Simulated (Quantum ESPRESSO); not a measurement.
A self-consistent single point of a (001) slab of Ta (cut from a parent of space group no. 229; 4 atoms in the cell) with Quantum ESPRESSO.

Computed with PW91, PseudoDojo standard norm-conserving (PBE) pseudopotentials (plane waves; Quantum ESPRESSO).

```xyz
4
Lattice="3.3890 0.0000 0.0000 0.0000 3.3890 0.0000 0.0000 0.0000 20.9648" Properties=species:S:1:pos:R:3 pbc="T T T"
Ta     0.0000     0.0000     9.6549
Ta     1.6945     1.6945     8.0000
Ta     0.0000     0.0000    12.9648
Ta     1.6945     1.6945    11.3099
```

Reference input (self-consistent single point, DFT, PBE, plane waves, PseudoDojo standard norm-conserving (PBE) pseudopotentials): ecutwfc = 60 Ry; occupations = smearing; smearing = gauss; degauss = 0.0036749 Ry; mixing_mode = local-TF; potentials = {Ta: Ta.upf}; K_POINTS = automatic 10 10 1 0 0 0; conv_thr = 1e-09 Ry; mixing_beta = 0.4. This run's input differs from it in these lines:

```diff
@@ -17,2 +17,3 @@
    degauss = 0.0036749,
+   input_dft = 'pw91',
 /
```

Output, abridged:

```
     Self-consistent Calculation

     iteration #  1     ecut=    60.00 Ry     beta= 0.40

---- Real-time Memory Report at c_bands before calling an iterative solver
           241 MiB given to the printing process from OS
           203 MiB allocation reported by mallinfo(arena+hblkhd)
------------------

     total energy              =    -521.01697454 Ry
     estimated scf accuracy    <       2.96529703 Ry

     iteration #  2     ecut=    60.00 Ry     beta= 0.40

---- Real-time Memory Report at c_bands before calling an iterative solver
           301 MiB given to the printing process from OS
   [... lines left out ...]

---- Real-time Memory Report at c_bands before calling an iterative solver
           326 MiB given to the printing process from OS
           262 MiB allocation reported by mallinfo(arena+hblkhd)
------------------

     total energy              =    -520.95531985 Ry
     estimated scf accuracy    <          8.6E-09 Ry

     iteration # 26     ecut=    60.00 Ry     beta= 0.40

---- Real-time Memory Report at c_bands before calling an iterative solver
           326 MiB given to the printing process from OS
           262 MiB allocation reported by mallinfo(arena+hblkhd)
------------------
     End of self-consistent calculation

     the Fermi energy is     3.0723 ev

!    total energy              =    -520.95531978 Ry
     estimated scf accuracy    <          3.0E-10 Ry
     smearing contrib. (-TS)   =      -0.00052661 Ry
     internal energy E=F+TS    =    -520.95479316 Ry

     convergence has been achieved in  26 iterations

     Forces acting on atoms (cartesian axes, Ry/au):

     atom    1 type  1   force =     0.00000000    0.00000000   -0.03175199
     atom    2 type  1   force =     0.00000000    0.00000000    0.05903674
     atom    3 type  1   force =     0.00000000    0.00000000   -0.05903674
     atom    4 type  1   force =     0.00000000    0.00000000    0.03175199

     Total force =     0.094800     Total SCF correction =     0.000094

          total   stress  (Ry/bohr**3)                   (kbar)     P=      -59.35
  -0.00046517   0.00000000   0.00000000          -68.43        0.00        0.00
   0.00000000  -0.00046517   0.00000000            0.00      -68.43        0.00
   0.00000000   0.00000000  -0.00028003            0.00        0.00      -41.19

   JOB DONE.
```

The run converged in 26 iterations. Against the reference run the largest force goes from 1.485 to 1.518 eV/Å.

The starting cell comes from a database of computed structures (which also holds hypothetical and non-ambient phases and stackings), without a prior relaxation at this level. The slab is cut from that crystal, and its faces are unrelaxed. Its lattice was rescaled in the plane by a random factor within 2.5 % of one. Spin polarisation is off. Forces in this geometry exceed 1 eV/Å.

Cost on one core of a shared machine: roughly 9 min.
